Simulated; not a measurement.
Input and output of a self-consistent single point for NiPtF6 (R3, 8 atoms in the cell) (unnamed code).

Method of the run: PBEsol, default PAW files made with PBE (plane waves; the unnamed code).

```
NiPtF6
1.0
    2.46330     1.42219     4.56441
   -2.46330     1.42219     4.56441
    0.00000    -2.84437     4.56441
Ni Pt F
1 1 6
Direct
  0.00365   0.00365   0.00365
  0.50000   0.50000   0.50000
  0.90388   0.25259   0.59311
  0.09612   0.74741   0.40689
  0.59311   0.90388   0.25259
  0.40689   0.09612   0.74741
  0.25259   0.59311   0.90388
  0.74741   0.40689   0.09612
```
Moments meant for the start (each program seeds them in its own way; μB, in the order of the atoms Ni Pt F F F F F F): 2.0 0.0 0.0 0.0 0.0 0.0 0.0 0.0.

Reference input (self-consistent single point, DFT, PBEsol, plane waves, default PAW files made with PBE): basis.ecutwfc = 420 eV; kpoints.mp_grid.grid = 3 3 3; hamiltonian.xc = pbesol; hamiltonian.pseudopotentials = {kind: paw} (the program's default PAW files); magnetization.spin_polarized = true; scf.occupations.method = fermi_dirac; scf.occupations.width = 0.02 eV. This run's input differs from it in these lines:

Unnamed-code input:
```diff
@@ -15,3 +15,3 @@
 basis:
-  ecutwfc: 420.0
+  ecutwfc: 335.0
 kpoints:
```

Output, abridged:

```
SCF iter   1: F=—  HF=-22994.301340 eV  |F-HF|=—  |Δ(HF+E_count)|=         —  Δρ=2.67e-1 (↑1.05e-1 ↓2.67e-1)  dr2=1.02e2  dr2_m=7.81e0  M=0.032 μB ∫|m|=0.107 μB  β_m=0.30  ethr=3.10e-3  ⟨swp⟩=6.1  Hψ=2227  notcnv=0
Mixer restart at iter 1: flushing history
all-band conjugate gradients solve this SCF's bands
preconditioner: auto → Resta (q_TF=auto, 2.636 Å⁻¹)
   [... lines left out ...]
SCF iter  12: F=—  HF=-22985.096753 eV  |F-HF|=—  |Δ(HF+E_count)|=   6.65e-7  Δρ=7.18e-6 (↑5.91e-6 ↓7.18e-6)  dr2=1.06e-7  dr2_m=1.20e-9  M=2.000 μB ∫|m|=2.101 μB  β_m=0.89  ethr=7.93e-10  ⟨swp⟩=2.0  Hψ=858  notcnv=0  defer=46
SCF iter  13: F=-22985.096753 eV  HF=-22985.096753 eV  |F-HF|=3.09e-8  |Δ(HF+E_count)|=   2.16e-8  Δρ=3.57e-6 (↑3.57e-6 ↓3.56e-6)  dr2=4.42e-8  dr2_m=1.05e-9  M=2.000 μB ∫|m|=2.101 μB  ethr=1.28e-10  ⟨swp⟩=10.8  Hψ=2205  notcnv=0
SCF 1 converged in 13 iterations: F = -22985.096753 eV  dr2 = 4.42e-8
Magnetization: 2.0000 μB (40.0000 up, 38.0000 down)
Absolute magnetization: 2.1026 μB (∫|ρ↑−ρ↓|, with the PAW one-centre terms)
Spin contamination: 0.0126 ħ² per cell (⟨S²⟩ above its minimum at these occupations)
Per-site moments (μB) at R_I (Å): [(1.5778309499546297, 0.8079743342762747), (0.042648127607309266, 0.8118377287346257), (0.047328036903821834, 0.8118377287346261), (0.05301159116405638, 0.807974334276275), (0.04732803690382154, 0.8118377287346261), [...]
Free energy (F): -22985.096753 eV
Internal energy: -22985.096753 eV  (E = F + TS)
E sigma→0 (E₀):  -22985.096753 eV
Fermi energy:    6.452494 eV
--- Forces (eV/Å), atoms counted from 1 ---
  atom   1  Ni    -0.00000000    -0.00000000    -0.56246115
   [... lines left out ...]
  atom   8  F     -0.05396779    -0.20821896     0.12674434
--- Stress (GPa, compression-positive) ---
       -2.855905       0.000053      -0.000000
       -0.000053      -2.855905      -0.000000
       -0.000000      -0.000000      -2.724310
  P = ⅓ Tr σ = -2.8120 GPa (-28.120 kbar)
  The stress holds the Pulay correction. Without it, at fixed plane waves, as pw.x and ABINIT print it: P = -21.5377 GPa
```

The run converged in 13 iterations. Against the reference run the free energy goes up by 168 meV/atom, the pressure hardly changes (-2.76 to -2.81 GPa), the largest force moves little (0.566 to 0.562 eV/Å), the gap on the mesh moves little (0.989 to 0.986 eV) and the size of the net moment stays at 0.25 μB/atom.

The starting cell comes from a database of computed structures (which also holds hypothetical and non-ambient phases and stackings), without a prior relaxation at this level. Its lattice was rescaled by up to half a per cent. One atom was moved a little off its site on purpose. Spin-orbit coupling is off. With one magnetic atom in the cell only a parallel order is possible. The unnamed code's pressure includes its estimate of the finite-basis (Pulay) stress. Without the estimate this run gives -21.54 GPa. The cutoff lies below the one recommended for these files.
